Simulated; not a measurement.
## Cs2AgBiBr6: response to strain

Consider Cs$_{2}$AgBiBr$_{6}$ (space group Fm-3m, No. 225; a = 10.996 Å).

Strains are applied to the cell and any free atomic positions relax.

Computed with LDA/PAW, no spin-orbit coupling.

Notes on the quantities. energy relative to the base: free energy F.

```tsv
isotropic strain (%)	energy relative to the base (meV/atom)
-3	31.4
-2.25	17.1
-1.5	?
-0.75	1.7
0	0.0
```

Task: Fit ΔE = Aε² + Bε³ (ε in %) to the rows shown and predict the withheld row.

Result: Least squares on the printed values gives A = 3.02 and B = -0.16 meV/atom (largest residual 0.1 meV/atom); this predicts 7.3 meV/atom, and the run gives 7.3 meV/atom, in agreement.

No phonon test of stability was made.
